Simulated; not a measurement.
Base system: PbClF (space group P4/nmm, No. 129; a = 4.068 Å, c = 7.193 Å).

The same geometry is solved again with PBEsol+SOC.

Levels (PAW): PBEsol+SOC (420 eV, noncollinear with spin-orbit coupling); PBEsol (420 eV, no SOC).

Base, band edges from the VBM (valence, conduction): A -1.07, 5.12; M -0.51, 5.09; R -0.11, 4.16; X -0.08, 4.38; Z -0.01, 3.35; Γ -0.26, 4.42 eV.

Q: Give the band edges at the high-symmetry points of the new zone, measured from its valence-band maximum.

A: 
| point | valence edge (eV) | conduction edge (eV) |
|---|---|---|
| Γ | -0.27 | 4.02 |
| X | -0.08 | 3.80 |
| M | -0.52 | 4.46 |
| Z | -0.02 | 3.03 |
| R | -0.11 | 3.63 |
| A | -1.08 | 4.49 |

The gap is 3.03 eV, indirect, Z–R (80 % along) → Z.

Single points use the geometry relaxed with PBEsol. Differences between runs with and without spin-orbit coupling are approximate. Spin-orbit coupling, missing from the scalar runs, can matter with Pb. Stability against distortions was not tested.
